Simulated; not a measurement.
Given:

End structure of monolayer 1T ZrS2 under +4 % biaxial strain:

```yaml
crystal:
  lattice:
    - [3.83296, 0.00000, 0.00000]
    - [-1.91648, 3.31944, 0.00000]
    - [0.00000, 0.00000, 22.00000]
  atoms:
    - { symbol: Zr, position: [0.00000, 0.00000, 0.50000] }
    - { symbol: S, position: [0.33333, 0.66667, 0.56254] }
    - { symbol: S, position: [0.66667, 0.33333, 0.43746] }
```

Set-up: 3 atoms; mesh 6x6x1; 0.025 eV smearing; dipole correction on; single point; on the structure that PBE left under its start's symmetry; no spin, no spin-orbit, no U.

Task: What gap of the slab on its k-mesh does HSE06, at the PBE geometry give?

Result: 2.46 eV

Task: Estimate the highest filled level below the top vacuum level that HSE06, at the PBE geometry returns for this input.

Result: 7.34 eV
